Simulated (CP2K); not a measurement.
```
TeMoWSeS2
1.0
    3.30614     0.00000     0.00000
   -1.65307     2.86320     0.00000
    0.00000     0.00000    38.08319
Te Mo W Se S
2 2 2 2 4
Direct
  0.33333   0.66667   0.41915
  0.33333   0.66667   0.51962
  0.00000   0.00000   0.46942
  0.33333   0.66667   0.28169
  0.00000   0.00000   0.09392
  0.33333   0.66667   0.65793
  0.00000   0.00000   0.70225
  0.00000   0.00000   0.61355
  0.00000   0.00000   0.32180
  0.33333   0.66667   0.05364
  0.33333   0.66667   0.13419
  0.00000   0.00000   0.24158
```

Method: LDA (Pade form), GPW, DZVP-MOLOPT-SR-GTH basis, GTH-PADE potentials (GTH_POTENTIALS) in CP2K.

The set-up and first iterations of a CP2K log for TeMoWSeS₂ (P3m1, 12 atoms in the cell):

```
 GLOBAL| Method name                                                        CP2K
 GLOBAL| Project name                                                        run
 GLOBAL| Run type                                                   ENERGY_FORCE

 CELL| Volume [angstrom^3]:                                           360.500936
 CELL| Vector a [angstrom]:       3.306     0.000     0.000   |a| =     3.306140
 CELL| Vector b [angstrom]:      -1.653     2.863     0.000   |b| =     3.306140
 CELL| Vector c [angstrom]:       0.000     0.000    38.083   |c| =    38.083190
 CELL| Angle (b,c), alpha [degree]:                                    90.000000
 CELL| Angle (a,c), beta  [degree]:                                    90.000000
 CELL| Angle (a,b), gamma [degree]:                                   120.000002
 CELL| Numerically orthorhombic:                                              NO
   [... lines left out ...]
 BRILLOUIN|     6           0.08000       -0.20000       -0.40000        0.00000
 BRILLOUIN|     7           0.08000       -0.20000       -0.20000        0.00000
 BRILLOUIN|     8           0.08000       -0.20000        0.00000        0.00000
 BRILLOUIN|     9           0.08000       -0.20000        0.20000        0.00000
 BRILLOUIN|    10           0.08000       -0.20000        0.40000        0.00000
 BRILLOUIN|    11           0.08000        0.00000       -0.40000        0.00000
 BRILLOUIN|    12           0.08000        0.00000       -0.20000        0.00000
 BRILLOUIN|    13           0.04000        0.00000        0.00000        0.00000
 *******************************************************************************

 Extrapolation method: initial_guess

 Re-scaling the density matrix to get the right number of electrons
                  # Electrons              Trace(P)               Scaling factor
                          104               104.000                        1.000

 Number of electrons:                                                        104
 Number of occupied orbitals:                                                 52
 Number of molecular orbitals:                                                69

 Number of orbital functions:                                                208
 Number of independent orbital functions:                                    208
 SCF WAVEFUNCTION OPTIMIZATION

  Step     Update method      Time    Convergence         Total energy    Change
     1 NoMix/Diag. 0.20E+00      -     2.08700434      -350.8711216334 -3.51E+02
     2 Broy./Diag. 0.20E+00      -     0.19322391      -353.4438438108 -2.57E+00
     3 Broy./Diag. 0.20E+00      -     0.09185707      -350.8077965208  2.64E+00
     4 Broy./Diag. 0.20E+00      -     0.03598710      -349.6775522617  1.13E+00
     5 Broy./Diag. 0.20E+00      -     0.01323608      -349.6220743319  5.55E-02
     6 Broy./Diag. 0.20E+00      -     0.00642220      -349.4740042415  1.48E-01
```

How does the run end?

The run converged in 29 iterations. Convergence of the loop says nothing yet on basis, mesh or lower states. It ends on: free energy E − TS -9513.1502 eV; top of the valence band (on the code's own zero) 4.29 eV; gap on the k-point mesh 0.17 eV; pressure -4.90 GPa; largest force (vector length) 0.833 eV/Å. The log goes on:

```
   [... 19 lines left out ...]
    26 Broy./Diag. 0.20E+00      -     0.00000164      -349.6018169559 -1.64E-05
    27 Broy./Diag. 0.20E+00      -     0.00000115      -349.6018233475 -6.39E-06
    28 Broy./Diag. 0.20E+00      -     0.00000100      -349.6018229031  4.44E-07
    29 Broy./Diag. 0.20E+00      -     0.00000075      -349.6018200246  2.88E-06
  *** SCF run converged in    29 steps ***

  Overlap energy of the core charge distribution:               0.00000001089155
  Self energy of the core charge distribution:               -633.81194283409479
  Core Hamiltonian energy:                                    141.48046495062607
  Hartree energy:                                             190.33765317004779
  Exchange-correlation energy:                                -47.60796634173756
  Smearing free energy correction:                             -0.00002898002130
  Fermi energy:                                                 0.16064618484687

  Total energy:                                              -349.60182002462835
  Total energy (extrapolated to sigma->0):                   -349.60180553461771

                     Mulliken Population Analysis

 #  Atom  Element  Kind  Atomic population                           Net charge
   [... lines left out ...]
 FORCES| Total atomic force                                       8.30114798E-07

 STRESS| Analytical stress tensor [bar]
 STRESS|                        x                   y                   z
 STRESS|      x       -5.10547812009E+04  -1.63542246923E-01  -1.63372790591E-04
 STRESS|      y       -1.63542246923E-01  -5.10551074429E+04  -4.76182840202E-02
 STRESS|      z       -1.63372790591E-04  -4.76182840202E-02  -4.47821421602E+04
 STRESS| 1/3 Trace                                            -4.89640102680E+04
```

For comparison: a first run (DFT PBEsol, GPW, DZVP-MOLOPT-SR-GTH basis, GTH-PBE potentials (GTH_POTENTIALS)) was changed to give this one (XC_FUNCTIONAL: PBE:PBESOL → PADE; Te/POTENTIAL: GTH-PBE-q6 → GTH-PADE-q6; Mo/POTENTIAL: GTH-PBE-q14 → GTH-PADE-q14; W/POTENTIAL: GTH-PBE-q14 → GTH-PADE-q14; Se/POTENTIAL: GTH-PBE-q6 → GTH-PADE-q6; S/POTENTIAL: GTH-PBE-q6 → GTH-PADE-q6), and from it to this one the pressure goes from -1.83 to -4.90 GPa, the largest force goes from 0.313 to 0.833 eV/Å and the gap on the mesh goes from 0.160 to 0.169 eV.

The starting cell comes from a database of computed structures (which also holds hypothetical and non-ambient phases and stackings), without a prior relaxation at this level. Spin-orbit coupling is off. Spin polarisation is off. Values carry the incompleteness of an atom-centred basis. The cell holds a stack of four layers (WS₂, MoS₂, MoTe₂ and WSe₂) and a wide vacuum gap, so it has no equilibrium volume: the pressure of about -5 GPa is averaged over the vacuum too, and reflects in-plane strain and unrelaxed atoms. The 5 × 5 × 1 mesh leaves out the point K, where such layers can have their band edges, so the true gap at this level can be smaller than the one on the mesh.

The run was DFT LDA (Pade form), GPW, DZVP-MOLOPT-SR-GTH basis, GTH-PADE potentials (GTH_POTENTIALS). Main settings of its input:

| key | value |
|---|---|
| CUTOFF | 500 Ry |
| REL_CUTOFF | 50 Ry |
| SMEAR/METHOD | GAUSSIAN |
| SIGMA | 0.05 eV |
| KPOINTS/SCHEME | MONKHORST-PACK 5 5 1 |
| XC_FUNCTIONAL | PADE |
| Te/BASIS_SET | DZVP-MOLOPT-SR-GTH-q6 |
| Te/POTENTIAL | GTH-PADE-q6 |
| Mo/BASIS_SET | DZVP-MOLOPT-SR-GTH-q14 |
| Mo/POTENTIAL | GTH-PADE-q14 |
| W/BASIS_SET | DZVP-MOLOPT-SR-GTH-q14 |
| W/POTENTIAL | GTH-PADE-q14 |
